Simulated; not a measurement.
Start of a relaxation of PtS2 on HfS2 (HfS2 octahedral (1T); PtS2 octahedral (1T); facing S atop S, which symmetry holds and which is mostly a maximum against sliding; layers strained to one cell):

```yaml
crystal:
  lattice:
    - [3.61773, 0.00000, 0.00000]
    - [-1.80887, 3.13305, 0.00000]
    - [0.00000, 0.00000, 26.46000]
  atoms:
    - { symbol: S, position: [0.66667, 0.33333, 0.34014] }
    - { symbol: Hf, position: [0.00000, 0.00000, 0.39494] }
    - { symbol: S, position: [0.33333, 0.66667, 0.44974] }
    - { symbol: S, position: [0.33333, 0.66667, 0.56689] }
    - { symbol: Pt, position: [0.00000, 0.00000, 0.61338] }
    - { symbol: S, position: [0.66667, 0.33333, 0.65986] }
```

All values below come from PBE+D3(BJ) (plane waves to 420 eV, PAW). Spin–orbit coupling is left out. Its k-point mesh 9×9×1, Fermi–Dirac width 0.01 eV. A dipole correction is on.

Held fixed: the whole cell; free forces relaxed under 0.012 eV/Å.

### Question
What does it relax into, and how much energy is released?

### Answer
The energy falls by 0.046 eV, and the end has space group P3m1, which the start had and the run cannot lower; the largest move of an atom within the cell is 0.187 Å (S4).

```yaml
crystal:
  lattice:
    - [3.61773, 0.00000, 0.00000]
    - [-1.80887, 3.13305, 0.00000]
    - [0.00000, 0.00000, 26.46000]
  atoms:
    - { symbol: S, position: [0.66667, 0.33333, 0.33417] }
    - { symbol: Hf, position: [0.00000, 0.00000, 0.38920] }
    - { symbol: S, position: [0.33333, 0.66667, 0.44405] }
    - { symbol: S, position: [0.33333, 0.66667, 0.57397] }
    - { symbol: Pt, position: [0.00000, 0.00000, 0.61911] }
    - { symbol: S, position: [0.66667, 0.33333, 0.66444] }
```
